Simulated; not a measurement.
Base system: GaN in the zinc blende structure (space group F-43m, No. 216).

```xyz
2
Lattice="0.0000 2.2743 2.2743 2.2743 0.0000 2.2743 2.2743 2.2743 0.0000" Properties=species:S:1:pos:R:3 pbc="T T T"
N      3.4114     3.4114     3.4114
Ga     0.0000     0.0000     0.0000
```

Cartesian axes are those of the cell as printed.

Method: PBE/PAW, no spin-orbit coupling.

Before the change:

```
Property                             Value
---------------------  -------------------
Pressure                          0.00 GPa
Valence-band top at Γ  0.00, 0.00, 0.00 eV
Band gap                           1.54 eV
```

It is then changed as follows: tensor shear ε_xz = −3.02 % (engineering shear γ = -0.0604); the atoms relax in the strained cell.

Question: Predict the new pressure.

Answer: The pressure (mean of the normal stresses, compression positive) goes from zero to 0.24 GPa.

Question: What happens to the valence-band top at Γ?

Answer: The valence-band top at Γ (three highest levels, from the VBM) goes from 0.00, 0.00, 0.00 eV to 0.00, -0.22, -0.37 eV.

Question: Predict the new band gap.

Answer: The band gap shrinks by 0.26 eV (1.54 eV → 1.28 eV).

Whether these cells are dynamically stable was not tested. This is not the structure that GaN has at room temperature and ambient pressure.
